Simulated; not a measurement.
We consider antifluorite K2Te, described by PBE0 (PAW).

The input as run:

Input:
```yaml
crystal:
  lattice:
    - [0.0, 4.0958076987, 4.0958076987]
    - [4.0958076987, 0.0, 4.0958076987]
    - [4.0958076987, 4.0958076987, 0.0]
  atoms:
    - { symbol: K, position: [0.25, 0.25, 0.25] }
    - { symbol: K, position: [0.75, 0.75, 0.75] }
    - { symbol: Te, position: [0.0, 0.0, 0.0] }
basis:
  ecutwfc: 460
  ecutrho_ratio: 4
  xc_grid: 2
kpoints:
  mp_grid: { grid: [6, 6, 6] }
hamiltonian:
  xc: pbe0
  dispersion: none
  pseudopotentials: { kind: paw }
scf:
  occupations: { method: fermi_dirac, width: 0.01 }
  convergence: { dr2_threshold: 0.0000000003 }
output:
  forces: true
  stress: true
  eigenvalues: true
```

The run printed, among other lines:

```
WARN output.stress: scf.exx.energy_threshold = 1e-6 eV is looser than the 3e-8 eV advised for a stress under a hybrid functional (1e-8 eV for each atom of the …
Crystal: 3 atoms, lattice volume = 137.420 Å³
Basis set: ecut = 460 eV, 3119 PW (Γ), exchange–correlation on 90×90×90 points (8 copies of the dense FFT grid, shifted against one another)
Bands: 21, of which v1, the nominal top of the filled ones, is band 17 counted from 1 (16 counted from 0)
Symmetry: 48 space group operations
Space group: Fm-3m (ITA 225), of the structure as read, at distance tolerance 5.2e-5 Å
k-points: 16 of 216
Functional: x = pbe(κ = 0.804, μ = 0.2195149727645171), c = pbe(β = 0.06672455060314922), warm-up for x = 0.75 pbe(κ = 0.804, μ = 0.2195149727645171) + 0.25 exact, c = pbe(β = 0.06672455060314922)
SCF iter   1: F=—  HF=-10058.631987 eV  |F-HF|=—  |Δ(HF+E_count)|=         —  Δρ=3.05e-4  dr2=1.43e-4
SCF iter   2: F=—  HF=-10058.634063 eV  |F-HF|=—  |Δ(HF+E_count)|=   2.08e-3  Δρ=1.87e-4  dr2=4.75e-5
  ...
Crystal: 3 atoms, lattice volume = 137.420 Å³
Initial density: handed on by an earlier stage of this run
Functional: x = 0.75 pbe(κ = 0.804, μ = 0.2195149727645171) + 0.25 exact, c = pbe(β = 0.06672455060314922)
Crystal: 3 atoms, lattice volume = 137.420 Å³
SCF iter   4: F=—  HF=-10064.704714 eV  |F-HF|=—  |Δ(HF+E_count)|=   3.87e-9  Δρ=1.10e-6  dr2=2.91e-9
SCF iter   5: F=-10064.704714 eV  HF=-10064.704714 eV  |F-HF|=7.28e-12  |Δ(HF+E_count)|=   1.01e-9  Δρ=2.32e-7  dr2=1.07e-10
SCF 3 converged in 5 iterations: F = -10064.704714 eV  dr2 = 1.07e-10
Free energy (F): -10064.704715 eV
Internal energy: -10064.704715 eV  (E = F + TS)
E sigma→0 (E₀):  -10064.704715 eV
Fermi energy:    3.388692 eV
--- Stress (GPa, compression-positive) ---
       -0.000066       0.000000      -0.000000
       -0.000000      -0.000066      -0.000000
       -0.000000      -0.000000      -0.000066
  P = ⅓ Tr σ = -0.0001 GPa (-0.001 kbar)
```

The PAW data were made under PBE.

Note: the relaxation could not lower the start's symmetry, so the cell can be a saddle point above a distorted one.

The program is an electronic-structure code.
